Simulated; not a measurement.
Level of theory: PBE (plane waves to 420 eV, PAW).

Electrostatic potential energy of an electron, averaged over planes parallel to the surface, in eV from the Fermi level, for Cl on the unreconstructed (001) surface of TiAl3 (top plane 2 Al), one in a 1x1 cell, started at the site 'bridge Al-Al (span 2.7 Å)':

(z (Å), V (eV)): (5.54, 4.23); (5.83, 4.23); (6.12, 4.22); (6.42, 4.22); (6.71, 4.20); (7.00, 4.17); (7.29, 4.12); (7.58, 4.00); (7.88, 3.76); (8.17, 3.27); (8.46, 2.32); (8.75, 0.50); (9.04, -2.87); (9.33, -5.86); (9.62, -6.63); (9.92, -6.60); (10.21, -6.08); (10.50, -4.04); (10.79, -2.07); (11.08, -3.79); (11.38, -7.44); (11.67, -9.51); (11.96, -9.71); (12.25, -8.19); (12.54, -4.96); (12.83, -1.91); (13.12, -2.34); (13.42, -5.06); (13.71, -6.42); (14.00, -6.64); (14.29, -6.41); (14.58, -4.97); (14.88, -2.21); (15.17, -1.77); (15.46, -4.72); (15.75, -8.00); (16.04, -9.65); (16.33, -9.66); (16.62, -7.83); (16.92, -4.39); (17.21, -2.87); (17.50, -4.87); (17.79, -6.35); (18.08, -6.82); (18.38, -6.98); (18.67, -6.00); (18.96, -2.81); (19.25, -0.59); (19.54, -1.50); (19.83, -3.38); (20.12, -3.96); (20.42, -2.56); (20.71, 0.42); (21.00, 3.04); (21.29, 4.00); (21.58, 4.35); (21.88, 4.48); (22.17, 4.53); (22.46, 4.54); (22.75, 4.55); (23.04, 4.55); (23.33, 4.56); (23.62, 4.56); (23.92, 4.56); (24.21, 4.56); (24.50, 4.56)

Set-up: 11 atoms, 8.4 Å thick at the start under the adsorbate (thin: gaps and levels are the slab's own); mesh 8x8x1; 0.1 eV smearing; dipole correction on; 4 atoms held, the rest relaxed; held to the start's symmetry, so lower structures may exist; no spin, no spin-orbit, no U, no dispersion correction.

**Question.** The surface cell has an area of 14.79 Å². What dipole along the normal does the step between the two vacuum levels imply?

**Answer.** the top vacuum level lies 0.33 eV above the bottom one; p = −ε₀ A ΔV/e gives -0.027 e·Å a cell.
